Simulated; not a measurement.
A computed series for BaAg2GeS4: response to strain

Base system: BaAg$_{2}$GeS$_{4}$ (space group I-42m, No. 121; a = 6.846 Å, c = 8.279 Å). Axes: x, y, z lie along a, b, c of the conventional cell.

Strains are applied to the cell and any free atomic positions relax.

Method: PBE (PAW; 420 eV plane waves; no spin-orbit coupling).

Notes on the quantities. energy relative to the base: free energy F.

| uniaxial strain ε_zz (%) | energy relative to the base (meV/atom) |
|---|---|
| 0 | 0.0 |
| 0.75 | 0.2 |
| 1.5 | ? |
| 2.25 | 1.6 |
| 3 | 2.8 |

**Question.** Fit ΔE = Aε² + Bε³ (ε in %) to the rows shown and predict the withheld row.

**Answer.** Least squares on the printed values gives A = 0.335 and B = -0.0082 meV/atom (largest residual 0.0 meV/atom); this predicts 0.7 meV/atom, and the run gives 0.7 meV/atom, in agreement.

Whether these cells are dynamically stable was not tested.
